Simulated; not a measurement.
We consider L1₀ (CuAu-type) TiAl, described by LDA (plane waves, PAW).

Settings: plane-wave cutoff 520 eV, 22×22×16 k mesh (along the axes of the cell as run), Fermi–Dirac smearing of 0.04 eV, no spin polarisation, scalar-relativistic PAW data made under PBE.

Computed at the level's own relaxed cell.

Hill averages of the elastic tensor: K = 127.2 GPa, G = 71.0 GPa. Volume 15.300 Å³/atom, mean atomic mass 37.424 u.

### Question
Work out the density, the sound velocities of a polycrystal and the elastic Debye temperature, and Pugh's ratio at this level.

### Answer
ρ = 1.66054 × 37.424/15.300 = 4.062 g/cm³. v_l = √[(K + 4G/3)/ρ] = 7.391 km/s and v_t = √(G/ρ) = 4.181 km/s. The mean follows from 3/v_m³ = 1/v_l³ + 2/v_t³: v_m = 4.650 km/s. Θ_D = (ħ/k_B) v_m (6π²/V)^(1/3) = 76.38 K Å s/km × 4.650 × 1.5701 Å⁻¹ = 558 K, counting all atoms of the cell. K/G = 1.79, to be set beside Pugh's rough bound of 1.75 between brittle and ductile metals.

The program is a first-principles code.
